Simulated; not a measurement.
A bare Fe wire along [100], 9 atoms a period, stretched and compressed along its axis from its relaxed period of 2.655 Å, atoms relaxed at each length.

Method: PBE (plane waves to 420 eV, PAW). Mesh 1×1×22. Collinear spin, started with parallel moments, and moments remain. Periodic along z alone, with about 11 Å of vacuum beside it. An idealised model, cut from the bulk lattice. Only distortions within the start's symmetry and period were free. No Hubbard term is applied. Fermi–Dirac width 0.05 eV. Buckling under compression is shut out by symmetry and the short period. Energies are free energies at a Fermi–Dirac width of 0.05 eV, from the unstrained cell.

```csv
strain (%),energy (meV a period),axial force (nN)
-3.0,+62,-2.55
-1.5,+15,-1.25
0.0,0,+0.02
+1.5,+15,+1.16
+3.0,+56,+2.05
+6.0,+193,+3.42
```

The slope of the force at zero strain is 81 nN.
